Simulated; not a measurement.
## W: response to strain

The reference is W in the bcc (W type) structure (space group Im-3m, No. 229; relaxed with 0.1 eV smearing).

```xyz
1
Lattice="-1.5920 1.5920 1.5920 1.5920 -1.5920 1.5920 1.5920 1.5920 -1.5920" Properties=species:S:1:pos:R:3 pbc="T T T"
W      0.0000     0.0000     0.0000
```

Cartesian axes are those of the cell as printed.

Strains are applied to the cell and any free atomic positions relax; under biaxial strain the out-of-plane vector relaxes too; under stress the whole cell relaxes.

Level of theory: PBE, PAW, cutoff 420 eV, without spin-orbit coupling, earlier PAW set.

Notes on the quantities. energy relative to the base: free energy F; pressure: mean of the normal stresses, compression positive.

```csv
variant,energy relative to the base,space group,pressure
base,0 meV/atom,Im-3m (No. 229),0.0 GPa
"biaxial strain −1.75 %, plane normal [001], relaxed out of plane",+18 meV/atom,I4/mmm (No. 139),___
"biaxial strain −0.43 %, plane normal [001], relaxed out of plane",+1.0 meV/atom,I4/mmm (No. 139),1.6 GPa
"biaxial strain −2.72 %, plane normal [111], relaxed out of plane",+41 meV/atom,R-3m (No. 166),___
isotropic strain −2.19 %,+71 meV/atom,Im-3m (No. 229),23.1 GPa
isotropic strain −0.74 %,+7.7 meV/atom,Im-3m (No. 229),7.1 GPa
uniaxial strain ε_yy = −5.87 %,+101 meV/atom,I4/mmm (No. 139),21.4 GPa
uniaxial strain ε_yy = +5.82 %,+76 meV/atom,I4/mmm (No. 139),-14.8 GPa
tensor shear ε_xz = +0.39 %,+0.4 meV/atom,Fmmm (No. 69),0.0 GPa
"uniaxial stress, 8 GPa compression along z",+7.6 meV/atom,I4/mmm (No. 139),–
```

Question: Some entries are withheld; estimate them.

Answer: 
- biaxial strain −1.75 %, plane normal [001], relaxed out of plane, pressure: 6.7 GPa
- biaxial strain −2.72 %, plane normal [111], relaxed out of plane, pressure: 10.1 GPa

Stability under load was not tested beyond the relaxation. The final runs are not spin-polarised.
